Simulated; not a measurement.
Q: Name crystals whose hole conductivity mass lies between 0.53 and 0.83 mₑ and whose electron conductivity mass lies between 0.29 and 0.46 mₑ, by PBEsol, rigid bands run with an electronic-structure code.

A: Many crystals can fit; among those computed here:
- BaS (Fm-3m): 0.83 mₑ, 0.43 mₑ
- Ta₃N₅ (Cmcm): 0.60 mₑ, 0.42 mₑ
- KMgH₃ (Pm-3m): 0.68 mₑ, 0.36 mₑ
- CsH (Fm-3m): 0.69 mₑ, 0.46 mₑ
- SiC (F-43m): 0.68 mₑ, 0.30 mₑ

Masses are for dilute carriers at 300 K, harmonic means over directions unless an axis is named. Spin-orbit coupling is left out.

Formula and space group known from diffraction (Crystallography Open Database), not checked to be the room-temperature form: BaS (Fm-3m), CsH (Fm-3m), KMgH3 (Pm-3m), Ta3N5 (Cmcm). Spin-orbit coupling could shift the electron mass of Ta3N5 (Cmcm), whose conduction edge is made of Ta 5d states, and the hole mass of BaS (Fm-3m), where it splits the degenerate S 3p valence top.
